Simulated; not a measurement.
A 244-atom cell of Al on the Si site + 1 H in alpha quartz, charge 0, off equilibrium (a step of a relaxation). These are PBE, PAW (plane waves to 420 eV) values and carry that method's errors. Γ-point k-points, no spin polarisation. The relaxation began from host sites, with small random moves. Other starts of this defect can end lower.

```
244
Lattice="15.063 0.000 0.000 -7.532 13.045 0.000 0.000 0.000 16.529" Properties=species:S:1:pos:R:3 pbc="T T T"
Al    -1.503     2.130     1.975
Si     2.390    -0.006     3.679
Si     1.302     2.289    -0.057
O     -1.030     3.210     2.933
O      0.464     1.747     0.961
O      1.403     1.090     4.336
O      0.810     3.613     4.840
O      3.336     0.683     2.544
O      2.760     2.541     0.703
Si    -1.192     2.069     7.353
Si     2.394     0.005     9.190
Si     1.319     2.275     5.517
O     -1.063     3.234     8.480
O      0.240     1.800     6.633
O      1.448     1.110     9.884
O      0.832     3.662    10.320
O      3.333     0.692     8.045
O      2.756     2.549     6.207
Si    -1.205     2.070    12.853
Si     2.386    -0.004    14.696
Si     1.308     2.270    11.016
O     -1.069     3.228    13.986
O      0.249     1.804    12.157
O      1.433     1.115    15.392
O      0.791     3.695    15.795
O      3.346     0.696    13.559
O      2.747     2.553    11.725
Si    -3.715     6.424     1.840
Si    -0.159     4.365     3.713
Si    -1.206     6.625    -0.001
O     -3.588     7.586     2.974
O     -2.276     6.147     1.133
O     -1.077     5.466     4.375
O     -1.674     8.005     4.808
O      0.805     5.032     2.597
O      0.246     6.899     0.713
Si    -3.715     6.424     7.343
Si    -0.124     4.353     9.178
Si    -1.200     6.616     5.510
O     -3.588     7.591     8.480
O     -2.272     6.157     6.645
O     -1.078     5.455     9.885
O     -1.684     8.012    10.308
O      0.833     5.035     8.058
O      0.245     6.886     6.213
Si    -3.705     6.429    12.858
Si    -0.111     4.342    14.693
Si    -1.194     6.623    11.028
O     -3.585     7.581    13.993
O     -2.276     6.151    12.153
O     -1.080     5.458    15.398
O     -1.685     7.999    15.819
O      0.825     5.042    13.553
O      0.246     6.891    11.717
Si    -6.210    10.768     1.831
Si    -2.631     8.688     3.673
Si    -3.708    10.970     0.009
O     -6.088    11.940     2.962
O     -4.786    10.504     1.130
O     -3.579     9.817     4.380
O     -4.198    12.349     4.799
O     -1.683     9.380     2.546
O     -2.269    11.248     0.698
Si    -6.217    10.768     7.355
Si    -2.620     8.694     9.185
Si    -3.701    10.967     5.514
O     -6.093    11.941     8.482
O     -4.782    10.492     6.645
O     -3.584     9.817     9.885
O     -4.190    12.347    10.318
O     -1.681     9.396     8.056
O     -2.267    11.243     6.224
Si    -6.219    10.770    12.847
Si    -2.633     8.692    14.698
Si    -3.705    10.965    11.015
O     -6.089    11.931    13.979
O     -4.783    10.505    12.145
O     -3.576     9.801    15.399
O     -4.199    12.348    15.825
O     -1.683     9.381    13.555
O     -2.260    11.246    11.723
Si     3.828     2.076     1.844
Si     7.411    -0.003     3.665
Si     6.334     2.276     0.009
O      3.950     3.235     2.976
O      5.269     1.796     1.135
O      6.458     1.118     4.384
O      5.844     3.651     4.802
O      8.367     0.688     2.546
O      7.780     2.548     0.698
Si     3.818     2.067     7.349
Si     7.416    -0.005     9.175
Si     6.340     2.269     5.510
O      3.943     3.233     8.480
O      5.260     1.810     6.639
O      6.465     1.104     9.885
O      5.853     3.652    10.320
O      8.357     0.700     8.051
O      7.780     2.539     6.215
Si     3.829     2.079    12.850
Si     7.413    -0.008    14.695
Si     6.327     2.279    11.016
O      3.942     3.233    13.986
O      5.261     1.808    12.157
O      6.470     1.113    15.398
O      5.841     3.661    15.822
O      8.357     0.683    13.558
O      7.780     2.545    11.717
Si     1.316     6.414     1.841
Si     4.910     4.351     3.667
Si     3.819     6.618    -0.003
O      1.431     7.589     2.966
O      2.748     6.144     1.132
O      3.947     5.468     4.382
O      3.341     8.014     4.808
O      5.853     5.041     2.550
O      5.272     6.891     0.705
Si     1.310     6.420     7.338
Si     4.905     4.341     9.187
Si     3.824     6.625     5.518
O      1.448     7.582     8.476
O      2.762     6.153     6.640
O      3.945     5.467     9.889
O      3.334     8.010    10.308
O      5.855     5.035     8.047
O      5.256     6.892     6.219
Si     1.312     6.416    12.848
Si     4.909     4.356    14.692
Si     3.830     6.632    11.018
O      1.433     7.582    13.982
O      2.744     6.150    12.149
O      3.952     5.465    15.405
O      3.336     8.004    15.815
O      5.846     5.034    13.555
O      5.256     6.897    11.721
Si    -1.193    10.766     1.829
Si     2.388     8.703     3.678
Si     1.315    10.972     0.009
O     -1.063    11.934     2.963
O      0.246    10.507     1.132
O      1.447     9.807     4.383
O      0.836    12.350     4.806
O      3.332     9.388     2.537
O      2.747    11.245     0.699
Si    -1.203    10.764     7.343
Si     2.395     8.702     9.175
Si     1.322    10.972     5.505
O     -1.069    11.926     8.481
O      0.244    10.507     6.644
O      1.433     9.802     9.886
O      0.831    12.363    10.312
O      3.333     9.383     8.056
O      2.747    11.243     6.222
Si    -1.194    10.762    12.851
Si     2.389     8.701    14.685
Si     1.321    10.978    11.018
O     -1.069    11.925    13.989
O      0.235    10.503    12.147
O      1.436     9.807    15.389
O      0.825    12.356    15.815
O      3.337     9.379    13.562
O      2.747    11.236    11.725
Si     8.841     2.074     1.829
Si    12.376     0.011     3.673
Si    11.389     2.323     0.019
O      8.963     3.238     2.970
O     10.299     1.744     1.124
O     11.471     1.137     4.325
O     10.863     3.659     4.808
O     13.434     0.666     2.528
O     12.765     2.499     0.685
Si     8.848     2.067     7.353
Si    12.434     0.004     9.175
Si    11.349     2.280     5.509
O      8.975     3.231     8.482
O     10.281     1.810     6.641
O     11.480     1.105     9.882
O     10.877     3.652    10.317
O     13.384     0.686     8.058
O     12.790     2.546     6.208
Si     8.846     2.081    12.858
Si    12.438     0.009    14.694
Si    11.365     2.279    11.019
O      8.974     3.239    13.978
O     10.289     1.808    12.144
O     11.448     1.148    15.364
O     10.879     3.660    15.826
O     13.387     0.698    13.560
O     12.800     2.551    11.719
Si     6.336     6.412     1.835
Si     9.916     4.351     3.673
Si     8.850     6.617     0.002
O      6.466     7.581     2.962
O      7.766     6.152     1.128
O      8.970     5.452     4.381
O      8.354     8.012     4.803
O     10.872     5.031     2.546
O     10.280     6.902     0.707
Si     6.335     6.428     7.340
Si     9.916     4.348     9.180
Si     8.848     6.622     5.518
O      6.469     7.583     8.480
O      7.770     6.155     6.647
O      8.973     5.466     9.895
O      8.358     7.997    10.313
O     10.879     5.038     8.051
O     10.281     6.902     6.213
Si     6.341     6.415    12.852
Si     9.929     4.344    14.698
Si     8.837     6.623    11.022
O      6.454     7.582    13.992
O      7.777     6.158    12.145
O      8.971     5.458    15.389
O      8.362     7.999    15.818
O     10.863     5.038    13.556
O     10.284     6.903    11.727
Si     3.825    10.764     1.829
Si     7.420     8.704     3.676
Si     6.331    10.977    -0.006
O      3.959    11.933     2.966
O      5.258    10.504     1.136
O      6.457     9.808     4.387
O      5.856    12.350     4.800
O      8.356     9.393     2.537
O      7.770    11.245     0.713
Si     3.825    10.773     7.354
Si     7.406     8.695     9.180
Si     6.337    10.965     5.506
O      3.959    11.936     8.478
O      5.270    10.493     6.639
O      6.453     9.808     9.892
O      5.853    12.355    10.322
O      8.363     9.395     8.047
O      7.773    11.241     6.224
Si     3.824    10.760    12.855
Si     7.411     8.692    14.685
Si     6.339    10.979    11.024
O      3.944    11.935    13.993
O      5.265    10.508    12.151
O      6.457     9.801    15.401
O      5.843    12.379    15.769
O      8.361     9.394    13.568
O      7.766    11.244    11.724
H     -0.392     1.947     1.387
```

### Question
Which atoms (counted from 1) feel the largest forces, and how much energy is released by the end of this relaxation?

### Answer

```json
[
 {"atom": "O5", "Fx": "-8.41", "Fy": "-4.17", "Fz": "9.14", "size (eV/Å)": "13.10"},
 {"atom": "Si3", "Fx": "7.96", "Fy": "4.91", "Fz": "-7.12", "size (eV/Å)": "11.76"},
 {"atom": "H244", "Fx": "9.76", "Fy": "-1.51", "Fz": "-5.07", "size (eV/Å)": "11.10"},
 {"atom": "Al1", "Fx": "-8.36", "Fy": "-0.53", "Fz": "3.53", "size (eV/Å)": "9.09"},
 {"atom": "O4", "Fx": "2.72", "Fy": "5.95", "Fz": "4.86", "size (eV/Å)": "8.15"},
 {"atom": "O170", "Fx": "-1.77", "Fy": "-5.01", "Fz": "2.75", "size (eV/Å)": "5.98"}
]
```
Relaxation lowers the energy by 8.13 eV.
